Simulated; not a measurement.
# Several settings converged on a (100) slab of YN (cut from a parent of space group no. 225; 8 atoms in the cell)

```
YN
1.0
    3.43343     0.00000     0.00000
   -3.43343     3.43343     0.00000
    0.00000     0.00000    21.28339
N Y
4 4
Direct
  0.00000   0.00000   0.32889
  0.00000   0.50000   0.44296
  0.00000   0.00000   0.55703
  0.00000   0.50000   0.67110
  0.00000   0.00000   0.44296
  0.00000   0.50000   0.32889
  0.00000   0.00000   0.67110
  0.00000   0.50000   0.55703
```

Base method: PBE (plane waves, PAW).

Base settings: basis.ecutwfc = 420 eV; kpoints.mp_grid.grid = 9 9 1; hamiltonian.xc = pbe; hamiltonian.pseudopotentials = {kind: paw} (the program's default PAW files); scf.occupations.method = fermi_dirac; scf.occupations.width = 0.01 eV.

The count of work is k-points × plane waves × bands × iterations; it is no time. 

**The k-point mesh**

Only quantities that move along the ladder and can be compared are tabulated.

| kpoints.mp_grid.grid | free energy less the last step's (meV/atom) | largest difference of a force vector from the last step's (eV/Å) | gap on the mesh (eV) | count of work / last |
|---|---|---|---|---|
| 3 3 1 | 39.48 | 0.130 | 0.145 | 0.037 |
| 4 4 1 | 11.50 | 0.054 | 0.175 | 0.074 |
| 5 5 1 | 4.07 | 0.024 | 0.188 | 0.074 |
| 6 6 1 | 1.79 | 0.014 | 0.193 | 0.11 |
| 7 7 1 | 0.87 | 0.008 | 0.197 | 0.11 |
| 8 8 1 | 0.46 | 0.006 | 0.199 | 0.16 |
| 9 9 1 | 0.25 | 0.004 | 0.200 | 0.16 |
| 10 10 1 | 0.15 | 0.003 | 0.201 | 0.23 |
| 11 11 1 | 0.09 | 0.002 | 0.201 | 0.23 |
| 13 13 1 | 0.03 | 0.001 | 0.202 | 0.31 |
| 16 16 1 | 0.01 | 0.000 | 0.203 | 0.49 |
| 18 18 1 | 0.00 | 0.000 | 0.203 | 0.60 |
| 21 21 1 | 0.00 | 0.000 | 0.203 | 0.73 |
| 25 25 1 | 0.00 | 0.000 | 0.203 | 1.0 |

Coarsest kpoints.mp_grid.grid that holds the free energy within 1 meV/atom of the last step, with all finer ones: 7 7 1, at 0.11 of the last step's count of work; the step before is off by 1.8 meV/atom.

Coarsest kpoints.mp_grid.grid that holds the forces within 0.005 eV/Å of the last step, with all finer ones: 9 9 1, at 0.16 of the last step's count of work; the step before is off by 0.006 eV/Å.

**The depth of the slab**

On the (100) slab of YN (cut from a parent of space group no. 225; 4 atoms in the cell), and deeper slabs.

The mesh stays at the base's, so the ladder's end is converged at best in this setting alone.

Only quantities that move along the ladder and can be compared are tabulated.

```tsv
atoms	gap on the mesh (eV)	count of work / last
4	0.623	0.037
8	0.200	0.13
12	0.096	0.26
16	0.066	0.42
20	0.057	0.67
24	0.054	1.0
```

Smallest size that holds the gap on the mesh within 0.1 eV of the last step, with all finer ones: 12, at 0.26 of the last step's count of work; the step before is off by 0.15 eV.

On the base run: the starting cell has typed, rounded lattice constants, without a prior relaxation at this level. The slab is cut from that crystal, and its faces are unrelaxed. Its lattice was rescaled by up to half a per cent. Spin polarisation is off, though cut faces can carry moments; a gap of a slab can lie between surface states.

Keys are those of the program.
